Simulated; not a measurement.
## Converging the plane-wave cutoff: BaAlSiH (P3m1, 4 atoms in the cell)

```xyz
4
Lattice="4.3126 0.0000 0.0000 -2.1563 3.7348 0.0000 0.0000 0.0000 5.2362" Properties=species:S:1:pos:R:3 pbc="T T T"
Ba     0.0000     0.0000     0.0523
Al     2.1563     1.2449     2.4362
Si     0.0000     2.4899     2.8397
H      2.1563     1.2449     0.7064
```

Computed with PBEsol, default PAW files made with PBE (plane waves).

Base settings: basis.ecutwfc = 420 eV; kpoints.mp_grid.grid = 7 7 5; hamiltonian.xc = pbesol; hamiltonian.pseudopotentials = {kind: paw} (the program's default PAW files); scf.occupations.method = fermi_dirac; scf.occupations.width = 0.02 eV.

The second cell is the first with its lattice scaled by 0.98.

The mesh stays at the base's, so the ladder's end is converged at best in this setting alone.

The first pressure column holds the program's estimate of the finite-basis (Pulay) stress, which hides part of the cutoff error; the other is without it.

Only quantities that move along the ladder and can be compared are tabulated.

The count of work is k-points × plane waves × bands × iterations; it is no time. 

The starting cell comes from a database of computed structures (which also holds hypothetical and non-ambient phases and stackings), without a prior relaxation at this level. Its lattice was rescaled by up to half a per cent. One atom was moved a little off its site on purpose.

| basis.ecutwfc | free energy less the last step's (meV/atom) | energy of the compressed cell less the first (meV/atom) | pressure (GPa) | pressure without the Pulay estimate (GPa) | largest difference of a force vector from the last step's (eV/Å) | count of work / last |
|---|---|---|---|---|---|---|
| 145 eV | 919.83 | 25.04 | 1.08 | -12.72 | 0.308 | 0.051 |
| 170 eV | 542.39 | 18.08 | 0.65 | -9.57 | 0.321 | 0.082 |
| 190 eV | 346.12 | 14.66 | 0.18 | -7.61 | 0.257 | 0.083 |
| 210 eV | 212.97 | 11.67 | -0.40 | -5.95 | 0.214 | 0.089 |
| 230 eV | 130.23 | 6.64 | -0.92 | -4.63 | 0.136 | 0.11 |
| 250 eV | 79.69 | 4.91 | -1.14 | -3.65 | 0.072 | 0.12 |
| 295 eV | 25.65 | 2.58 | -1.34 | -2.34 | 0.011 | 0.16 |
| 335 eV | 8.36 | 2.50 | -1.37 | -1.79 | 0.003 | 0.19 |
| 380 eV | 2.11 | 2.24 | -1.41 | -1.53 | 0.000 | 0.23 |
| 420 eV | 0.64 | 2.19 | -1.41 | -1.45 | 0.001 | 0.26 |
| 460 eV | 0.27 | 2.18 | -1.42 | -1.43 | 0.000 | 0.30 |
| 505 eV | 0.16 | 2.18 | -1.42 | -1.42 | 0.000 | 0.35 |
| 565 eV | 0.08 | 2.18 | -1.42 | -1.42 | 0.000 | 0.41 |
| 630 eV | 0.05 | 2.17 | -1.42 | -1.42 | 0.000 | 0.49 |
| 735 eV | 0.03 | 2.17 | -1.42 | -1.42 | 0.000 | 0.61 |
| 840 eV | 0.01 | 2.17 | -1.42 | -1.42 | 0.000 | 0.75 |
| 1010 eV | 0.00 | 2.17 | -1.42 | -1.42 | 0.000 | 1.0 |

Coarsest basis.ecutwfc that holds the free energy within 0.5 meV/atom of the last step, with all finer ones: 460 eV, at 0.30 of the last step's count of work; the step before is off by 0.64 meV/atom.

Coarsest basis.ecutwfc that holds the pressure within 0.2 GPa of the last step, with all finer ones: 295 eV, at 0.16 of the last step's count of work; the step before is off by 0.28 GPa.

Coarsest basis.ecutwfc that holds the forces within 0.02 eV/Å of the last step, with all finer ones: 295 eV, at 0.16 of the last step's count of work; the step before is off by 0.072 eV/Å.

The energy difference between the two cells stays within 1 meV/atom of the last step's from 295 eV on, the total only from 420 eV on: much of the error is common to both cells and cancels.

At the lowest cutoff the pressure without the Pulay estimate lies 11.3 GPa under the last step's, the usual sign of Pulay stress in an incomplete plane-wave basis.

Keys are those of the program.
